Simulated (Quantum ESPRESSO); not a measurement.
**Input and output of a self-consistent single point for Y2NiRu3 (R-3m, 6 atoms in the cell) (Quantum ESPRESSO)**

Level of theory: PBEsol, PseudoDojo standard norm-conserving (PBESOL) pseudopotentials (plane waves; Quantum ESPRESSO).

Input:

```fortran
&CONTROL
 calculation = 'scf'
 prefix = 'y2niru3'
 outdir = './out'
 pseudo_dir = './'
 tprnfor = .true.
 tstress = .true.
/
&SYSTEM
 ibrav = 5
 celldm(1) = 9.827869386
 celldm(4) = 0.51176775617
 nat = 6
 ntyp = 3
 ecutwfc = 100
 occupations = 'smearing'
 smearing = 'fermi-dirac'
 degauss = 0.0099958
/
&ELECTRONS
 conv_thr = 1.0e-11
 mixing_beta = 0.7
/
ATOMIC_SPECIES
Y     88.9058  Y.upf
Ni    58.6934  Ni.upf
Ru   101.0700  Ru.upf
ATOMIC_POSITIONS {crystal}
Y     0.123039000    0.123039000    0.123039000
Y     0.876961000    0.876961000    0.876961000
Ni    0.500000000    0.500000000    0.500000000
Ru    0.000000000    0.500000000    0.500000000
Ru    0.500000000    0.000000000    0.500000000
Ru    0.500000000    0.500000000    0.000000000
K_POINTS {automatic}
5 5 5  0 0 0
```

Log, with long lists cut:

```
     G-vector sticks info
     --------------------
     sticks:   dense  smooth     PW     G-vecs:    dense   smooth      PW
     Sum        2637    2637    745                89031    89031   13323

     bravais-lattice index     =            5
     lattice parameter (alat)  =       9.8279  a.u.
     unit-cell volume          =     659.2650 (a.u.)^3
     number of atoms/cell      =            6
     number of atomic types    =            3
     number of electrons       =        88.00
     number of Kohn-Sham states=           53
     kinetic-energy cutoff     =     100.0000  Ry
     charge density cutoff     =     400.0000  Ry
     scf convergence threshold =      1.0E-11
     mixing beta               =       0.7000
     number of iterations used =            8  plain     mixing
     Exchange-correlation= PBESOL
                           (   1   4  10   8   0   0   0)

     crystal axes: (cart. coord. in units of alat)
               a(1) = (   0.494081  -0.285258   0.821287 )
               a(2) = (   0.000000   0.570516   0.821287 )
               a(3) = (  -0.494081  -0.285258   0.821287 )

     reciprocal axes: (cart. coord. in units 2 pi/alat)
               b(1) = (  1.011980 -0.584267  0.405867 )
               b(2) = (  0.000000  1.168533  0.405867 )
               b(3) = ( -1.011980 -0.584267  0.405867 )

     ./Y.upf
     Pseudo is Norm-conserving + core correction, Zval = 11.0
     Using radial grid of 1746 points,  6 beta functions with:

     ./Ni.upf
     Pseudo is Norm-conserving + core correction, Zval = 18.0
     Using radial grid of 1356 points,  6 beta functions with:

     ./Ru.upf
     Pseudo is Norm-conserving + core correction, Zval = 16.0
     Using radial grid of 1584 points,  6 beta functions with:

     atomic species   valence    mass     pseudopotential
     Y                11.00    88.90580     Y ( 1.00)
     Ni               18.00    58.69340     Ni( 1.00)
     Ru               16.00   101.07000     Ru( 1.00)

     12 Sym. Ops., with inversion, found

   Cartesian axes

     site n.     atom                  positions (alat units)
         1        Y      tau(   1) = (   0.0000000  -0.0000000   0.3031509  )
         2        Y      tau(   2) = (   0.0000000  -0.0000000   2.1607092  )
         3        Ni     tau(   3) = (   0.0000000  -0.0000000   1.2319300  )
         4        Ru     tau(   4) = (  -0.2470405   0.1426289   0.8212867  )
         5        Ru     tau(   5) = (   0.0000000  -0.2852578   0.8212867  )
         6        Ru     tau(   6) = (   0.2470405   0.1426289   0.8212867  )

     number of k points=    19  Fermi-Dirac smearing, width (Ry)=  0.0100
                       cart. coord. in units 2pi/alat
        k(    1) = (   0.0000000   0.0000000   0.0000000), wk =   0.0160000
        k(    2) = (  -0.2023959  -0.1168533   0.0811734), wk =   0.0960000
        k(    3) = (  -0.4047919  -0.2337067   0.1623469), wk =   0.0960000
   [... 16 lines left out ...]

     Dense  grid:    89031 G-vectors     FFT dimensions: (  64,  64,  64)

     Initial potential from superposition of free atoms

     starting charge      87.9895, renormalised to      88.0000

     Self-consistent Calculation

     iteration #  1     ecut=   100.00 Ry     beta= 0.70
     Davidson diagonalization with overlap
     ethr =  1.00E-02,  avg # of iterations =  3.2

     total energy              =   -1103.09592869 Ry
     estimated scf accuracy    <       2.32319395 Ry

     iteration #  2     ecut=   100.00 Ry     beta= 0.70
     Davidson diagonalization with overlap
     ethr =  2.64E-03,  avg # of iterations =  4.9

     total energy              =   -1100.77876224 Ry
     estimated scf accuracy    <      68.87808256 Ry

     iteration #  3     ecut=   100.00 Ry     beta= 0.70
     Davidson diagonalization with overlap
     ethr =  2.64E-03,  avg # of iterations =  6.1

     total energy              =   -1104.45152699 Ry
     estimated scf accuracy    <       2.89860379 Ry

   [... 9 blocks of this kind left out ...]

     iteration # 13     ecut=   100.00 Ry     beta= 0.70
     Davidson diagonalization with overlap
     ethr =  9.47E-13,  avg # of iterations =  1.6

     total energy              =   -1104.72728936 Ry
     estimated scf accuracy    <          1.6E-11 Ry

     iteration # 14     ecut=   100.00 Ry     beta= 0.70
     Davidson diagonalization with overlap
     ethr =  1.00E-13,  avg # of iterations =  2.1

     End of self-consistent calculation

          k = 0.0000 0.0000 0.0000 ( 11137 PWs)   bands (ev):

   -84.5059 -54.1367 -53.9862 -53.9862 -45.1311 -44.9753 -44.9753 -24.9068
   -24.3166 -24.3166 -24.1128 -23.9720 -23.9720 -23.7239 -23.7239 -23.6906
   -23.3993 -23.1976  -3.7436  -3.7147  -3.7147  -3.2369  -3.2369  -3.2028
    11.3086  12.9366  13.2198  13.9024  13.9024  14.9498  15.0411  15.0411
    15.5306  15.5306  17.2156  17.4320  17.4320  17.7767  17.7767  17.9966
    17.9966  18.3218  18.3218  18.4349  18.7411  18.9524  18.9524  19.5127
    19.5127  20.4279  21.0273  21.3168  21.5307

          k =-0.2024-0.1169 0.0812 ( 11160 PWs)   bands (ev):

   -84.5059 -54.1242 -53.9990 -53.9863 -45.1310 -44.9753 -44.9753 -24.8303
   -24.3155 -24.2614 -24.1020 -23.9851 -23.9721 -23.8223 -23.7667 -23.7065
   -23.3706 -23.2121  -3.7528  -3.7318  -3.7110  -3.2500  -3.2176  -3.1890
    11.7472  13.2758  13.4244  14.0471  14.2213  14.9045  15.0209  15.1907
    15.4897  15.5256  16.9543  17.2338  17.3244  17.3550  17.3560  17.5878
    17.7843  17.9040  18.2101  18.5831  18.7210  18.8618  19.1374  19.5372
    19.5491  20.0942  20.8198  20.9465  21.5946

   [... 17 blocks of this kind left out ...]

     the Fermi energy is    18.3710 ev

!    total energy              =   -1104.72728936 Ry
     estimated scf accuracy    <          3.5E-13 Ry
     smearing contrib. (-TS)   =      -0.02095925 Ry
     internal energy E=F+TS    =   -1104.70633012 Ry

     The total energy is F=E-TS. E is the sum of the following terms:
     one-electron contribution =    -422.68326481 Ry
     hartree contribution      =     264.05136475 Ry
     xc contribution           =    -176.30788157 Ry
     ewald contribution        =    -769.76654849 Ry

     convergence has been achieved in  14 iterations

     Forces acting on atoms (cartesian axes, Ry/au):

     atom    1 type  1   force =     0.00000000    0.00000000    0.00410295
     atom    2 type  1   force =     0.00000000    0.00000000   -0.00410295
     atom    3 type  2   force =    -0.00000000   -0.00000000   -0.00000000
     atom    4 type  3   force =    -0.00000000    0.00000000   -0.00000000
     atom    5 type  3   force =    -0.00000000   -0.00000000    0.00000000
     atom    6 type  3   force =    -0.00000000   -0.00000000   -0.00000000

     Total force =     0.005802     Total SCF correction =     0.000001

          total   stress  (Ry/bohr**3)                   (kbar)     P=       40.59
   0.00029226   0.00000000  -0.00000000           42.99        0.00       -0.00
   0.00000000   0.00029226   0.00000000            0.00       42.99        0.00
   0.00000000   0.00000000   0.00024335            0.00        0.00       35.80

   JOB DONE.
```

The run converged in 14 iterations.

The starting cell comes from a database of computed structures (which also holds hypothetical and non-ambient phases and stackings), without a prior relaxation at this level. Its lattice was rescaled by a random factor within 2.5 % of one. Spin polarisation is off. With a pressure of about 4 GPa the cell is away from its equilibrium volume at this level.

Cost on one core of a shared machine: roughly 10 min.
